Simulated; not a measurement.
Consider an 18-atom supercell of TaSi2 (space group P6_222, No. 180; a = 4.804 Å, c = 6.604 Å) at its relaxed geometry.

All numbers come from PBE, no spin-orbit coupling, earlier PAW set.

One neutral defect a cell, atoms relaxed at fixed cell.

One change was made to it. Results:

The pressure goes from zero to 13.9 GPa; the largest displacement of a host atom from its site in the perfect cell comes out as 0.67 Å.

Problem. Name the change that was made.
A. Si vacancy
B. Si interstitial (started 1.72 Å from the nearest host atom)
C. Ta vacancy
D. W on a Ta site

Solution. B, Si interstitial (started 1.72 Å from the nearest host atom). For comparison, the pressure in the other runs: Ta vacancy gives -2.9 GPa; W on a Ta site gives -2.2 GPa; Si vacancy gives -1.3 GPa.

In so small a cell the defect repeats every few ångströms: this is an ordered compound, not a dilute defect. The Si vacancy started from the unshaken host sites, which have no symmetry left in this cell; the others started slightly shaken. All final runs are without spin polarisation. An odd electron count without spin: Ta5Si12 and Ta5WSi12.
